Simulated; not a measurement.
Starting geometry of a relaxation of a model of amorphous Si$_{20}$B$_{10}$N$_{30}$Hf, as a machine-learned potential (CHGNet) left it. It is a model cell: composition and starting density were chosen by hand, and all elements were melted together. Formal charges leave 24 electrons over.

```yaml
crystal:
  lattice:
    - [9.20574, 0.00000, 0.00000]
    - [0.00000, 9.20574, 0.00000]
    - [0.00000, 0.00000, 9.20574]
  atoms:
    - { symbol: Si, position: [0.78488, 0.52234, 0.07181] }
    - { symbol: Si, position: [0.07658, 0.01911, 0.77979] }
    - { symbol: Si, position: [0.26967, 0.48141, 0.37493] }
    - { symbol: Si, position: [0.74211, 0.44672, 0.72328] }
    - { symbol: Si, position: [0.58966, 0.00496, 0.37683] }
    - { symbol: Si, position: [0.51403, 0.54605, 0.17467] }
    - { symbol: Si, position: [0.44278, 0.27664, 0.35655] }
    - { symbol: Si, position: [0.96611, 0.19375, 0.01713] }
    - { symbol: Si, position: [0.40661, 0.68835, 0.00211] }
    - { symbol: Si, position: [0.30741, 0.96091, 0.65830] }
    - { symbol: Si, position: [0.64310, 0.78003, 0.17272] }
    - { symbol: Si, position: [0.92125, 0.49173, 0.45334] }
    - { symbol: Si, position: [0.80408, 0.04953, 0.12601] }
    - { symbol: Si, position: [0.02764, 0.30744, 0.29676] }
    - { symbol: Si, position: [0.16452, 0.97275, 0.21541] }
    - { symbol: Si, position: [0.61173, 0.65031, 0.85871] }
    - { symbol: Si, position: [0.58683, 0.19513, 0.62538] }
    - { symbol: Si, position: [0.06805, 0.07646, 0.42024] }
    - { symbol: Si, position: [0.07395, 0.72523, 0.96868] }
    - { symbol: Si, position: [0.39151, 0.61869, 0.63137] }
    - { symbol: B, position: [0.81454, 0.15891, 0.82437] }
    - { symbol: B, position: [0.20628, 0.26187, 0.05430] }
    - { symbol: B, position: [0.33861, 0.34971, 0.63393] }
    - { symbol: B, position: [0.35942, 0.04537, 0.18451] }
    - { symbol: B, position: [0.32427, 0.19871, 0.82882] }
    - { symbol: B, position: [0.82569, 0.89400, 0.86800] }
    - { symbol: B, position: [0.47878, 0.68339, 0.34656] }
    - { symbol: B, position: [0.25069, 0.47107, 0.86044] }
    - { symbol: B, position: [0.94037, 0.77588, 0.14675] }
    - { symbol: B, position: [0.73047, 0.25135, 0.36265] }
    - { symbol: N, position: [0.75907, 0.03896, 0.92051] }
    - { symbol: N, position: [0.39589, 0.80148, 0.67233] }
    - { symbol: N, position: [0.59479, 0.02085, 0.56424] }
    - { symbol: N, position: [0.98864, 0.86478, 0.85390] }
    - { symbol: N, position: [0.57327, 0.57376, 0.68052] }
    - { symbol: N, position: [0.12792, 0.98427, 0.59257] }
    - { symbol: N, position: [0.81198, 0.86431, 0.17666] }
    - { symbol: N, position: [0.31751, 0.33511, 0.48280] }
    - { symbol: N, position: [0.60580, 0.29084, 0.45375] }
    - { symbol: N, position: [0.72557, 0.11003, 0.28682] }
    - { symbol: N, position: [0.26680, 0.31912, 0.91960] }
    - { symbol: N, position: [0.72747, 0.25508, 0.73293] }
    - { symbol: N, position: [0.44033, 0.09351, 0.30623] }
    - { symbol: N, position: [0.72221, 0.50066, 0.90132] }
    - { symbol: N, position: [0.26338, 0.05244, 0.81962] }
    - { symbol: N, position: [0.85300, 0.34630, 0.35097] }
    - { symbol: N, position: [0.24937, 0.11960, 0.11213] }
    - { symbol: N, position: [0.36432, 0.63104, 0.44218] }
    - { symbol: N, position: [0.57477, 0.81212, 0.36817] }
    - { symbol: N, position: [0.42599, 0.24155, 0.71145] }
    - { symbol: N, position: [0.28438, 0.48242, 0.70604] }
    - { symbol: N, position: [0.06779, 0.31858, 0.11043] }
    - { symbol: N, position: [0.21745, 0.60754, 0.93542] }
    - { symbol: N, position: [0.71934, 0.79690, 0.81029] }
    - { symbol: N, position: [0.93160, 0.64093, 0.06519] }
    - { symbol: N, position: [0.08576, 0.47967, 0.36686] }
    - { symbol: N, position: [0.97599, 0.17248, 0.82707] }
    - { symbol: N, position: [0.08920, 0.82568, 0.13243] }
    - { symbol: N, position: [0.87746, 0.51483, 0.62437] }
    - { symbol: N, position: [0.38334, 0.40968, 0.23328] }
    - { symbol: Hf, position: [0.62344, 0.80117, 0.61092] }
```

Method: PBE, scalar-relativistic without spin-orbit coupling (plane waves to 420 eV, PAW). Sampling: the zone centre alone; Fermi-Dirac width 0.02 eV; no spin polarisation. The cell may change its volume, not its shape.

Bonds are counted up to Si-Si 2.60 Å, Si-B 2.28 Å, Si-N 2.12 Å, Si-Hf 2.89 Å, B-B 1.97 Å, B-N 1.74 Å, B-Hf 2.60 Å, N-N 1.70 Å, N-Hf 2.71 Å, Hf-Hf 3.34 Å. Two cations that share two anions don't count as bonded, nor two that share one unless they lie closer than Si-Si 2.38 Å, Si-B 2.09 Å, Si-Hf 2.81 Å, B-B 1.80 Å, B-Hf 2.53 Å, Hf-Hf 3.25 Å.

What does the relaxation do?

The energy falls by 77 meV/atom in 14 steps, and the largest force component goes from 1.83 to 0.019 eV/Å. The run converged. The volume changes by -1.7 %, to 766.5 Å³ (the energy change holds a step of up to some meV/atom where a fresh plane-wave basis is taken at the new cell). Stress components of up to 3.2 GPa stay. Mean coordination at one set of cut-offs (metal atoms count anions alone where O, N, F or Cl are present): Si 3.60 to 3.70, B 3.00 to 3.00, N 3.03 to 3.07, Hf 5.00 to 6.00. A later run seeded with moments lost them.

Which 6 atoms move most, and how (Å, apart from the cell's own change and a common shift)?


| atom | dx | dy | dz |
|---|---|---|---|
| N59 | -0.42 | 0.51 | -0.43 |
| Si18 | -0.49 | -0.40 | 0.33 |
| Si8 | -0.20 | 0.60 | 0.11 |
| B24 | -0.32 | -0.11 | 0.38 |
| Si1 | 0.02 | -0.41 | -0.23 |
| Hf61 | 0.44 | -0.12 | -0.10 |
